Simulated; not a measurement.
A structure of WS2 on WS2 on WS2 on WS2 (WS2 trigonal-prismatic (1H); facing atoms over hollows or bridges) off equilibrium:

```xyz
12
Lattice="3.1594 0.0000 0.0000 -1.5797 2.7361 0.0000 0.0000 0.0000 39.8600" Properties=species:S:1:pos:R:3 pbc="T T T"
S      1.5797     0.9120     9.0000
W      0.0000     1.8241    10.5700
S      1.5797     0.9120    12.1400
S      0.0000     0.0000    15.2400
W      1.5797     0.9120    16.8100
S      0.0000     0.0000    18.3800
S      0.0000     1.8241    21.4800
W     -1.5797     2.7361    23.0500
S      0.0000     1.8241    24.6200
S      1.5797     0.9120    27.7200
W      0.0000     1.8241    29.2900
S      1.5797     0.9120    30.8600
```

All values below come from PBE+D3(BJ) (plane waves to 420 eV, PAW). No spin–orbit coupling. Its k-point mesh 12×12×1, Fermi–Dirac width 0.01 eV. A dipole correction is on.

Question: What forces act on the atoms (eV/Å, in the order given)?

Answer: 
```json
[
 {"atom": "S1", "Fx": "0.000", "Fy": "0.000", "Fz": "-0.113"},
 {"atom": "W2", "Fx": "0.000", "Fy": "0.000", "Fz": "0.064"},
 {"atom": "S3", "Fx": "0.000", "Fy": "0.000", "Fz": "0.125"},
 {"atom": "S4", "Fx": "0.000", "Fy": "0.000", "Fz": "-0.125"},
 {"atom": "W5", "Fx": "0.000", "Fy": "0.000", "Fz": "0.016"},
 {"atom": "S6", "Fx": "0.000", "Fy": "0.000", "Fz": "0.112"},
 {"atom": "S7", "Fx": "0.000", "Fy": "0.000", "Fz": "-0.126"},
 {"atom": "W8", "Fx": "0.000", "Fy": "0.000", "Fz": "0.013"},
 {"atom": "S9", "Fx": "0.000", "Fy": "0.000", "Fz": "0.110"},
 {"atom": "S10", "Fx": "0.000", "Fy": "0.000", "Fz": "-0.135"},
 {"atom": "W11", "Fx": "0.000", "Fy": "0.000", "Fz": "-0.050"},
 {"atom": "S12", "Fx": "0.000", "Fy": "0.000", "Fz": "0.109"}
]
```
